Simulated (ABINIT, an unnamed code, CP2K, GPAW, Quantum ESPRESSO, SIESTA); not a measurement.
**One structure in several programs: HfC (P1, 2 atoms in the cell)**

Self-consistent single point, at a second geometry (lattice scaled by 0.98). First geometry:

```yaml
crystal:
  lattice:
    - [0.00000, 2.31714, 2.31714]
    - [2.31714, 0.00000, 2.31714]
    - [2.31714, 2.31714, 0.00000]
  atoms:
    - { symbol: Hf, position: [0.99959, 0.00199, 0.00347] }
    - { symbol: C, position: [0.50041, 0.49801, 0.49654] }
```

Shared settings, as the unnamed code writes them: kpoints.mp_grid.grid = 10 10 10; scf.occupations.method = gaussian; scf.occupations.width = 0.0073 Ry. Potentials and cutoffs stand in the table.

```json
[
 {"code": "Quantum ESPRESSO", "model": "PBE, GBRV 1.5 ultrasoft (PBE) pseudopotentials", "ΔF from the first geometry (meV/atom)": "52.0", "pressure (GPa)": "19.51", "largest force (eV/Å)": "0.306", "cutoff": "40 Ry"},
 {"code": "SIESTA", "model": "GGA PBE, numerical atomic orbitals DZP, PseudoDojo PBE standard norm-conserving potentials (rewritten from UPF to PSML)", "ΔF from the first geometry (meV/atom)": "47.6", "pressure (GPa)": "19.35", "largest force (eV/Å)": "0.324", "cutoff": "grid 300 Ry"},
 {"code": "CP2K", "model": "PBE, GPW, DZVP-MOLOPT-SR-GTH basis, GTH-PBE potentials (GTH_POTENTIALS)", "ΔF from the first geometry (meV/atom)": "26.0", "pressure (GPa)": "14.35", "largest force (eV/Å)": "0.272", "cutoff": "grid 500 Ry"},
 {"code": "ABINIT", "model": "PBE, norm-conserving pseudopotentials (PseudoDojo nc-sr-05 PBE standard)", "ΔF from the first geometry (meV/atom)": "50.8", "pressure (GPa)": "19.96", "largest force (eV/Å)": "0.300", "cutoff": "1116 eV"},
 {"code": "unnamed code", "model": "PBE, default PAW files", "ΔF from the first geometry (meV/atom)": "48.8", "pressure (GPa)": "19.11", "largest force (eV/Å)": "0.306", "cutoff": "default"},
 {"code": "GPAW", "model": "PBE, GPAW PAW datasets PBE (gpaw-data 1.0.1)", "ΔF from the first geometry (meV/atom)": "56.7", "pressure (GPa)": "–", "largest force (eV/Å)": "0.318", "cutoff": "950 eV"}
]
```

For Quantum ESPRESSO (by 0.7 GPa) the energy change implies a higher mean pressure, against the two pressures, than for the other programs: a sign of finite-basis (Pulay) stress.

A dash marks a value that a program does not give, or that is left out as unsure.

On the unnamed code's run: spin-orbit coupling is off.

The spread over the programs that give each value: ΔF from the first geometry within 30.7 meV/atom; pressure within 5.61 GPa; largest force within 0.052 eV/Å.

SIESTA and CP2K use small atom-centred bases, whose incompleteness enters pressures, forces and empty levels differently from a plane-wave cutoff. The unnamed code's pressure is given at a fixed set of plane waves, as the other plane-wave codes print theirs; with its correction for the finite basis it is 19.40 GPa (the shift of 0.30 GPa shows how far the cutoff is from converged). The pressure of GPAW is left out: its cutoff lies under the one at which its stress was checked. In the pressure, CP2K (by 5.15) lies more than 1 GPa from the median of the plane-wave programs.

The starting cell comes from a database of computed structures (which also holds hypothetical and non-ambient phases and stackings), without a prior relaxation at this level. Its atoms were displaced at random from the sites of space group no. 225. For this run, on top of that: lattice scaled by 0.98.

Keys are those of the unnamed code.
